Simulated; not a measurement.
Input and report of a finite-temperature phonon run (LDA). The cell is fixed at its relaxed static size. Melting and transitions to other phases are not modelled. The frequencies at Γ lack the LO–TO splitting of this polar crystal, so the longitudinal optical mode is missing there. The report is cut short within its part on 800 K. An odd repeat of the supercell leaves out some zone-boundary points, where instabilities often lie.

Input:
```yaml
crystal:
  lattice:
    - [0.0, 2.6629820098, 2.6629820098]
    - [2.6629820098, 0.0, 2.6629820098]
    - [2.6629820098, 2.6629820098, 0.0]
  atoms:
    - { symbol: Ca, position: [0.0, 0.0, 0.0] }
    - { symbol: F, position: [0.25, 0.25, 0.25] }
    - { symbol: F, position: [0.75, 0.75, 0.75] }
kpoints:
  mp_grid: { grid: [6, 6, 6] }
hamiltonian:
  xc: lda
  pseudopotentials: { kind: paw }
scf:
  occupations: { method: fixed }
phonons:
  supercell: [3, 3, 3]
  self_consistent:
    temperatures: [300, 800]
    max_frequency_error: 3.0
    max_frames: 240
checkpoint:
  write: run
output:
  stress: true
```

```
--- Phonons at temperature: the self-consistent harmonic approximation ---
  24 frames of 81 atoms (3×3×3 cells), in populations of 8, 8 at 800 K and 8 at 300 K: nothing lacks frames
  of 24 their SCF's own steps read whether they stand on a minimum of the electronic energy; no probe, look outside the group or whole filling of a shell is made of a frame, whatever scf.lower_state_search; one on another minimum than the …
  at 300 K
    the fitted model misses 1.2 % of the forces, every mode counted alike and far frames for less, of frames that it was not fitted to; the frames count as 8.0 of this …
    softest of the free energy's second derivatives: 122.67 ± 0.06 cm⁻¹ at q 0.6667 0.0000 0.0000; not told ahead of this temperature's last population
    the crystal stands in this phase at this temperature, as far as these wave vectors tell
    the ions' mean positions are those at rest
    free energy -3366.587297 ± 0.000016 eV a cell, of which vibrations 0.068611; entropy 62.265 ± 0.006 J/(mol·K) of cells
      by the supercell's own 240 modes alone, which lack the rigid motions: not to be laid beside figures on a mesh. There are none: the force constants hold no dipole–dipole term between the supercell's wave vectors
      the supercell's own free energy is the best Gaussian's, an upper bound on the crystal's: what lies beyond it on the fitted surface stands below, to be added
    pressure 1.8524 ± 0.0143 GPa; at rest -0.0023, so that the ions' motion makes +1.8547
      stress (GPa, positive in compression): xx 1.8524 ± 0.0143, yy 1.8524 ± 0.0143, zz 1.8524 ± 0.0143, yz 0.0000 ± 0.0000, xz -0.0000 ± 0.0000, xy -0.0000 ± 0.0000
      by the supercell's own 240 modes alone, which lack the rigid motions: in the warmth about 1/81 of what the motion makes, which no ± holds; not to be laid beside figures on a mesh
    beyond the Gaussian, in the hollow that it stands in and those that the ions reach from there, by exact statistics on the surface that is fitted to the frames (rings of 6 beads):
      free energy -0.002942 ± 0.000076 eV a cell
      leaving out a pair of frames, or group of many, changes the fitted energy by up to 0.02 k_B T, T the rings' temperature (one standard deviation); of these ± those of the frequencies lack the bias that few frames leave, and those of …
      pressure +0.0656 ± 0.0035 GPa; with it, by the rings' own mean, 1.9181 ± 0.0138, so that the ions' motion makes +1.9204: by the supercell's own 240 modes alone, as the Gaussian's
      mean square displacement, over the three axes, of site 1 from 0, F, the most changed: 0.02115 ± 0.00008 Å², of which +0.00151 beyond the Gaussian's
      softest frequency by how far the rings' centres move (above zero always: no sign of whether the crystal stands): 122.50 ± 0.08 cm⁻¹ at q 0.3333 0.0000 0.0000
    frequencies (cm⁻¹; below zero: imaginary; ±: error) of the harmonic crystal, of the Gaussian, of the free energy's second derivatives, each in its own ascending order
      q 0.0000 0.0000 0.0000
           277.56      289.96 ±  0.13      274.81 ±  0.82
           277.56      289.96 ±  0.13      274.81 ±  0.82
           277.56      289.96 ±  0.13      274.81 ±  0.82
           338.96      346.26 ±  0.19      336.26 ±  0.20
           338.96      346.26 ±  0.19      336.26 ±  0.20
           338.96      346.26 ±  0.19      336.26 ±  0.20
      q 0.0000 0.0000 0.3333, and 7 like it
           124.48      124.20 ±  0.03      122.67 ±  0.06
           124.48      124.20 ±  0.03      122.67 ±  0.06
           225.25      232.59 ±  0.12      224.46 ±  0.13
           284.42      295.04 ±  0.06      281.68 ±  0.12
           284.42      295.04 ±  0.06      281.68 ±  0.12
           316.90      325.90 ±  0.06      314.77 ±  0.08
           316.90      325.90 ±  0.06      314.77 ±  0.08
           320.59      326.32 ±  0.17      318.66 ±  0.35
           420.66      426.33 ±  0.16      416.18 ±  1.87
      q 0.0000 0.3333 0.3333, and 5 like it
           138.85      141.38 ±  0.07      136.07 ±  0.11
           138.85      141.38 ±  0.07      136.07 ±  0.11
           225.55      233.83 ±  0.09      221.87 ±  0.49
           243.69      252.11 ±  0.14      239.89 ±  0.18
           243.69      252.11 ±  0.14      239.89 ±  0.18
           270.05      274.10 ±  0.08      268.02 ±  0.19
           347.45      357.49 ±  0.12      347.42 ±  0.18
           347.45      357.49 ±  0.12      347.42 ±  0.18
           440.62      447.42 ±  0.12      437.24 ±  0.84
      q 0.0000 0.3333 0.6667, and 11 like it
           171.37      179.41 ±  0.04      166.62 ±  0.16
           178.00      179.95 ±  0.11      176.07 ±  0.12
           241.71      247.21 ±  0.13      238.22 ±  0.39
           244.88      252.30 ±  0.07      240.20 ±  0.13
           265.79      271.52 ±  0.11      264.03 ±  0.20
           284.30      293.16 ±  0.09      282.21 ±  0.22
           330.13      341.68 ±  0.07      330.23 ±  0.50
           344.24      350.66 ±  0.12      342.61 ±  0.13
           389.29      396.70 ±  0.19      386.28 ±  0.47
  at 800 K
    the fitted model misses 1.5 % of the forces, every mode counted alike and far frames for less, of frames that it was not fitted to; the frames count as 12.3 of this …
    softest of the free energy's second derivatives: 120.23 ± 0.14 cm⁻¹ at q 0.0000 0.3333 0.0000; not told ahead of this temperature's last population
    the crystal stands in this phase at this temperature, as far as these wave vectors tell
    the ions' mean positions are those at rest
    free energy -3367.105159 ± 0.000123 eV a cell, of which vibrations -0.449251; entropy 128.050 ± 0.027 J/(mol·K) of cells
      by the supercell's own 240 modes alone, which lack the rigid motions: not to be laid beside figures on a mesh. There are none: the force constants hold no dipole–dipole term between the supercell's wave vectors
      the supercell's own free energy is the best Gaussian's, an upper bound on the crystal's: what lies beyond it on the fitted surface stands below, to be added
    pressure 4.1549 ± 0.0201 GPa; at rest -0.0023, so that the ions' motion makes +4.1572
      stress (GPa, positive in compression): xx 4.1549 ± 0.0201, yy 4.1549 ± 0.0201, zz 4.1549 ± 0.0201, yz -0.0000 ± 0.0000, xz 0.0000 ± 0.0000, xy 0.0000 ± 0.0000
      by the supercell's own 240 modes alone, which lack the rigid motions: in the warmth about 1/81 of what the motion makes, which no ± holds; not to be laid beside figures on a mesh
    beyond the Gaussian, in the hollow that it stands in and those that the ions reach from there, by exact statistics on the surface that is fitted to the frames (rings of 2 beads):
```

Cost: around 100 core-minutes (rough).

The program is an electronic-structure code.
